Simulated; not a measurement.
A set of cells, compared by their size of the site moment on Ni.

Cell A: Ni (fcc, Fm-3m), 1 atom in the cell; spin state with PBE: net moment 0.6 μB a cell, k-point mesh 30×30×30 on the run's own vectors.
```
Ni
1.0
    0.00000     1.76029     1.76029
    1.76029     0.00000     1.76029
    1.76029     1.76029     0.00000
Ni
1
Direct
  0.00000   0.00000   0.00000
```

Cell B: Ni (fcc, Fm-3m), 32 atoms in the cell; spin state with PBE: parallel moments, net moment 20.1 μB a cell, k-point mesh 7×7×7 on the run's own vectors.
```
Ni
1.0
    7.04095     0.00000     0.00000
    0.00000     7.04095     0.00000
    0.00000     0.00000     7.04095
Ni
32
Direct
  0.00000   0.00000   0.00000
  0.00000   0.25000   0.25000
  0.25000   0.00000   0.25000
  0.25000   0.25000   0.00000
  0.00000   0.00000   0.50000
  0.00000   0.25000   0.75000
  0.25000   0.00000   0.75000
  0.25000   0.25000   0.50000
  0.00000   0.50000   0.00000
  0.00000   0.75000   0.25000
  0.25000   0.50000   0.25000
  0.25000   0.75000   0.00000
  0.00000   0.50000   0.50000
  0.00000   0.75000   0.75000
  0.25000   0.50000   0.75000
  0.25000   0.75000   0.50000
  0.50000   0.00000   0.00000
  0.50000   0.25000   0.25000
  0.75000   0.00000   0.25000
  0.75000   0.25000   0.00000
  0.50000   0.00000   0.50000
  0.50000   0.25000   0.75000
  0.75000   0.00000   0.75000
  0.75000   0.25000   0.50000
  0.50000   0.50000   0.00000
  0.50000   0.75000   0.25000
  0.75000   0.50000   0.25000
  0.75000   0.75000   0.00000
  0.50000   0.50000   0.50000
  0.50000   0.75000   0.75000
  0.75000   0.50000   0.75000
  0.75000   0.75000   0.50000
```

Cell C: Ni (fcc, Fm-3m), 2 atoms in the cell; spin state with PBE: no moments (the two atoms were started antiparallel and their moments died out; this is the same crystal as A, and nickel's ground state is ferromagnetic), k-point mesh 24×24×18 on the run's own vectors.
```
Ni
1.0
    2.48552     0.00000     0.00000
    0.00000     2.48552     0.00000
    0.00000     0.00000     3.51447
Ni
2
Cartesian
  0.00000   0.00000   0.00000
  1.24276   1.24276   1.75723
```

Plane-wave PAW calculations with the program, its default PAW set, cutoff 420 eV, 500 eV for r2SCAN. The structures are at rest with PBE; other levels are single points on them. Neutral cells; Fermi-Dirac smearing of at most 0.10 eV in the solids, energies taken to zero width. The lattices are those relaxed with PBE, so at other levels the solids can be strained, which adds to the spread. Larger cells are relaxed from a start prepared with the learned potential CHGNet, on a coarser mesh till forces fall under 0.03 eV/Å, which some starts already meet. Cells are local rest points, mostly with their start's symmetry. Spin states are those reached from the starting moments, not proven ground states. A dispersion term ran beside these levels; it doesn't touch the electrons. Spin density integrated in a sphere around each atom; mean over the atoms, with the range where they differ.

Values (μB):

| cell | PBE | r2SCAN |
|---|---|---|
| A | 0.67 | 0.81 |
| B | 0.67 | 0.81 |
| C | 0.00 | 0.00 |

With PBE the value is lowest for C and highest for A and B. With r2SCAN the value is lowest for C and highest for A and B.
